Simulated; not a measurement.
Consider the energy of the reaction as written. Reaction: 2 B (R-3m) + Mg (hcp) → cell A. Negative: the products are lower in energy.

Cell A: a sheet of composition MgB2 laid out as a (0001) plane of MgB2 (P6/mmm), 3 atoms, hexagonal cell of 3.08 Å (8.2 Å²), symmetry P6mm, 1.6 Å thick under 16 Å of vacuum, in-plane vectors held at the crystal's; planes from bottom to top: Mg | B2, its two faces unlike (dipole correction applied); all atoms within 0.5 Å of the crystal's sites, so no reconstruction; a model cell; spin state with PBE: run without spin, k-point mesh 11×11×1.
```yaml
crystal:
  lattice:
    - [3.07746, 0.00000, 0.00000]
    - [-1.53873, 2.66516, 0.00000]
    - [0.00000, 0.00000, 17.76083]
  atoms:
    - { symbol: Mg, position: [0.00000, 0.00000, 0.45544] }
    - { symbol: B, position: [0.33333, 0.66667, 0.54707] }
    - { symbol: B, position: [0.66667, 0.33333, 0.54707] }
```

Reference: B (R-3m), 12 atoms in the cell, k-point mesh 8×8×8 on the run's own vectors. Conventional cell: a = 4.8986 Å, b = 4.8986 Å, c = 12.5463 Å, α = 90.00°, β = 90.00°, γ = 120.00°.

Reference: Mg (hcp, P6₃/mmc), 2 atoms in the cell, k-point mesh 24×24×12 on the run's own vectors. Conventional cell: a = b = 3.195 Å, c = 5.197 Å, α = β = 90.00°, γ = 120.00°.

Plane-wave PAW calculations with the program, its default PAW set, cutoff 420 eV. The structures are at rest with PBE, within the held lattices. Neutral cells; Fermi-Dirac smearing of at most 0.10 eV in the solids, energies taken to zero width. A dispersion term (D3(BJ), or D4 for r2SCAN) was computed beside these levels and is taken off wherever the name lacks it. No zero-point or thermal terms. No structure search was made; lower ones may exist. Cell A has symmetry P6mm and got no random move, so less symmetric positions, which may lie lower, weren't tried.

Question: Predict the value from PBE.

Answer: 1.41 eV, for 2 B (R-3m) + Mg (hcp) → cell A.
